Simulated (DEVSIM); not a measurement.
Structure: TiN/SiO2/p-Ge capacitor, at 300 K.

```tsv
layer (left to right)	material	thickness (nm)	Na (cm⁻³)
1	SiO2	54.0	-
2	Ge	1200	2.6e17
```

Metal gate on the left, work function 4.7 eV. Fixed charge at the semiconductor interface -4.4e10 cm⁻² (in units of +e); no interface traps.

This is a model device: material constants are rounded textbook-type values typed into the input, and sizes, dopings and lifetimes were drawn at random. Values at 300 K.

```
parameter      SiO2       Ge
-------------  ----  -------
gap (eV)          9    0.664
affinity (eV)   0.9        4
permittivity    3.9       16
Nc (cm⁻³)         -  1.04e19
Nv (cm⁻³)         -     6e18
```

Model (solved in DEVSIM): 1D Poisson equation in equilibrium, Boltzmann statistics, complete ionisation; no quantum confinement or tunnelling. Metal contacts follow the ideal Schottky-Mott rule: no Fermi-level pinning, no interface dipoles.

The SiO2 thickness was swept, all else fixed.

```tsv
SiO2 thickness (μm)	capacitance of the dielectric stack (μF/cm²)	flat-band voltage (V)	minimum of the low-frequency capacitance (μF/cm²)
0.022	0.157	0.16	0.103
0.03	0.115	0.18	0.0830
0.038	0.0909	0.19	0.0694
0.046	0.0751	0.21	0.0597
0.054	0.0639	0.23	0.0524
0.065	0.0531	0.25	(withheld)
```

### Question
Fill in the missing entries.

### Answer

- 0.065, minimum of the low-frequency capacitance (μF/cm²): 0.0450
